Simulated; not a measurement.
Base system: HgF2 in the fluorite structure (space group Fm-3m, No. 225; a = 5.539 Å). Axes: x, y, z lie along the cube axes.

All numbers come from PBEsol, PAW, 420 eV (scalar-relativistic without spin-orbit coupling).

Now apply this change: the cell is compressed by 0.50 % along z with no lateral relaxation; the atoms relax in the strained cell.

Problem. Predict the stress tensor and what it implies for the stiffness.

Solution. Stress of the strained cell less that of the base (GPa, compression positive):
```
   0.39    0.00    0.00
   0.00    0.39    0.00
   0.00    0.00    0.77
```

Then −Δσ_ii/ε with ε = -0.0050 gives relaxed-ion elastic constants: C33 ≈ 154 GPa, C13 ≈ 77 GPa and C23 ≈ 77 GPa.

Whether these cells are dynamically stable was not tested.
